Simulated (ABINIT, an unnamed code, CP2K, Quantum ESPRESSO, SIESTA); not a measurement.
**One structure in several programs: Sc₃SnB (Pm-3m, 5 atoms in the cell)**

Self-consistent single point.

```yaml
crystal:
  lattice:
    - [4.66421, 0.00000, 0.00000]
    - [0.00000, 4.66421, 0.00000]
    - [0.00000, 0.00000, 4.66421]
  atoms:
    - { symbol: Sc, position: [0.50000, 0.00000, 0.50000] }
    - { symbol: Sc, position: [0.00000, 0.50000, 0.50000] }
    - { symbol: Sc, position: [0.50000, 0.50000, 0.00000] }
    - { symbol: Sn, position: [0.00000, 0.00000, 0.00000] }
    - { symbol: B, position: [0.50000, 0.50000, 0.50000] }
```

All programs got the same cell, k-point mesh and kind of occupations (in the unnamed code's words: kpoints.mp_grid.grid = 6 6 6; scf.occupations.method = fermi_dirac; scf.occupations.width = 0.1 eV); potentials, basis and cutoffs are each program's usual ones.

```tsv
code	model	pressure (GPa)	k-points	cutoff
SIESTA	LDA PW92, numerical atomic orbitals DZP, PseudoDojo LDA standard norm-conserving potentials (rewritten from UPF to PSML)	-6.67	132	grid 300 Ry
CP2K	LDA (Pade form), GPW, DZVP-MOLOPT-SR-GTH basis, GTH-PADE potentials (GTH_POTENTIALS)	-6.02	112	grid 600 Ry
ABINIT	LDA (PW92), PAW (JTH v2.0 LDA PAW)	-5.99	20	30 Ha
Quantum ESPRESSO	LDA (PW92), PseudoDojo standard norm-conserving (LDA) pseudopotentials	-6.01	20	80 Ry
unnamed code	LDA (PW92), PAW files made with PBE	-6.03	20	default
```

The spread over the programs that give each value: pressure within 0.68 GPa.

The starting cell comes from a database of computed structures (which also holds hypothetical and non-ambient phases and stackings), without a prior relaxation at this level. Its lattice was rescaled by a random factor within 2.5 % of one. On the unnamed code's run: In the base run, with a pressure of about -6 GPa the cell is away from its equilibrium volume at this level.

Problem. Why do the programs differ, and what cannot be compared?

Solution. Differences of this kind can come from the potentials, where these differ, and from what each basis and cutoff leave unconverged. The valence holds different numbers of electrons (SIESTA 50, CP2K 40, ABINIT 50, Quantum ESPRESSO 50, the unnamed code 50). The zero of total energies and Fermi levels follows the potentials and each program's conventions, so they are not compared here. SIESTA and CP2K use small atom-centred bases, whose incompleteness enters pressures, forces and empty levels differently from a plane-wave cutoff. The unnamed code's pressure is given at a fixed set of plane waves, as the other plane-wave codes print theirs. The programs reduce the same mesh by symmetry to different extents, which changes the work and not the result.

Left out of this page: GPAW, Elk and FLEUR (not drawn, or without a comparable value).

Keys are those of the unnamed code.
